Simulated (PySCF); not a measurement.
PySCF 2.14.0, B3LYP/def2-svp, df: Mg(Br)(SiMe3) (C[Si](C)(C)[Mg][Br]), 15 atoms. The geometry is a generated start, not checked to be a minimum at this level.

```yaml
task: energy
method: b3lyp
basis: def2-svp
two_electron_scheme: density fitting
mol.max_memory: 3000 MB
mf.max_cycle: 100
mf.conv_tol: 1e-09 (default)
mf.grids.level: 3 (default)
basis_functions: 155
grid_points: 188816
```

```xyz
15

Mg     1.2366     2.0533     1.0052
Br     2.3090     3.9728     1.9489
Si     0.0681     0.0938     0.0465
C     -1.8136     0.2270     0.3568
C      0.7020    -1.5204     0.8521
C      0.3572     0.0031    -1.8421
H     -2.3522    -0.6181    -0.0675
H     -2.0364     0.2553     1.4215
H     -2.2218     1.1322    -0.0891
H      0.5169    -1.5188     1.9250
H      1.7730    -1.6423     0.7045
H      0.2120    -2.3983     0.4372
H      1.4176    -0.0563    -2.0787
H     -0.0421     0.8845    -2.3400
H     -0.1263    -0.8678    -2.2803
```

With the defaults (mf.init_guess = minao, mf.diis = true, mf.diis_space = 8, mf.level_shift = 0, mf.DIIS = CDIIS, newton = off, mf.damp = 0, mf.diis_start_cycle = 1) it converges in 11 Fock builds. One run each on 2 threads, 1 BLAS thread, with these changes:
- mf.DIIS = EDIIS
- mf.diis_space = 12
- mf.init_guess = 1e
- mf.diis = false, mf.damp = 0.7, mf.diis_start_cycle = 999
- mf.level_shift = 0.1 Hartree
- mf.DIIS = ADIIS
- mf.diis_space = 3
- newton = Hessian by the SCF's own integrals
- mf.diis = false

Question: Which of these changes keep the SCF from converging, or lead it to another solution?

Answer: No convergence: mf.init_guess = 1e; mf.diis = false (the run ends without SCF convergence in 100 cycles). The rest reach the solution of the defaults.

| setting | Fock builds | end |
|---|---|---|
| the defaults | 11 | same solution |
| mf.diis_space = 12 | 11 | same solution |
| mf.level_shift = 0.1 Hartree | 12 | same solution |
| mf.DIIS = ADIIS | 14 | same solution |
| mf.diis_space = 3 | 14 | same solution |
| newton = Hessian by the SCF's own integrals | 25 | same solution |
| mf.diis = false, mf.damp = 0.7, mf.diis_start_cycle = 999 | 28 | same solution |
| mf.DIIS = EDIIS | 68 | same solution |
| mf.init_guess = 1e | 101 | no convergence |
| mf.diis = false | 101 | no convergence |

Under newton the count holds the products with the orbital Hessian.
